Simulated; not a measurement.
Start from MoTe2 (space group P6_3/mmc, No. 194; layered, stacked along the Cartesian z axis).

```
MoTe2
1.0
    3.49664     0.00000     0.00000
   -1.74832     3.02818     0.00000
    0.00000     0.00000    13.69594
Te Mo
4 2
Cartesian
  1.74832   1.00939   5.24113
  0.00000   2.01878  12.08910
  0.00000   2.01878   8.45480
  1.74832   1.00939   1.60683
  1.74832   1.00939  10.27195
  0.00000   2.01878   3.42398
```

Cartesian axes are those of the cell as printed.

Method: PBE-D3(BJ) (PAW; 420 eV plane waves; scalar-relativistic without spin-orbit coupling).

Strains are applied to the cell and any free atomic positions relax; under biaxial strain the out-of-plane vector relaxes too.

One change was made to it. Results:

The smallest direct gap shrinks by 0.18 eV, from 1.03 eV to 0.85 eV; the gap character changes from indirect, Γ → K–Γ (44 % along) to indirect, M → K–Γ (44 % along); the band gap drops by 0.077 eV (0.60 eV → 0.53 eV).

**Question.** Which of these changes matches the shifts?
(A) biaxial strain −3.00 %, plane normal [001], relaxed out of plane
(B) biaxial strain −1.80 %, plane normal [001], relaxed out of plane
(C) biaxial strain −2.40 %, plane normal [001], relaxed out of plane
(D) biaxial strain −1.20 %, plane normal [001], relaxed out of plane

**Answer.** C, biaxial strain −2.40 %, plane normal [001], relaxed out of plane. For comparison, the band gap in the other runs: biaxial strain −1.80 %, plane normal [001], relaxed out of plane gives 0.59 eV; biaxial strain −1.20 %, plane normal [001], relaxed out of plane gives 0.62 eV; biaxial strain −3.00 %, plane normal [001], relaxed out of plane gives 0.44 eV.

Spin-orbit coupling, missing from the scalar runs, can matter with Te. Stability against distortions was not tested. The D3 term's C6 switches between coordination references near this geometry, which can add small steps to energies.
